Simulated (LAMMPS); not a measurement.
Film growth with the substrate temperature varied; first case: 160 C and 160 Si atoms arriving one at a time, 3 ps apart with 0.2 eV each, on 937 Å² of the (001) face of SiC (zinc blende) held at 400 K.

All values are model results, not measurements: classical MD, pair style tersoff, file SiC_Erhart-Albe.tersoff; code LAMMPS.

| T (K) | crystalline share | film | roughness | height | below the old surface |
|---|---|---|---|---|---|
| 400 | 0.036 | disordered | 1.6 Å | 6.2 Å | 0 of 314 |
| 700 | 0.035 | disordered | 1.7 Å | 5.8 Å | 0 of 308 |
| 1000 | 0.096 | disordered | 1.6 Å | 5.3 Å | 0 of 306 |
| 1300 | 0.18 | disordered | 1.2 Å | 4.9 Å | 0 of 307 |

Caution: growth rates of MD are many orders above those of real deposition.

Caution: the face is polar, and the substrate's termination isn't the same in all rows. At 700 K the substrate has more C than Si and ends in C layers; in the other rows it has more Si than C and ends in Si layers. The 700 K row thus differs from the others by more than temperature.

Caution (row 400): nuclei are classical, which matters for such light atoms.
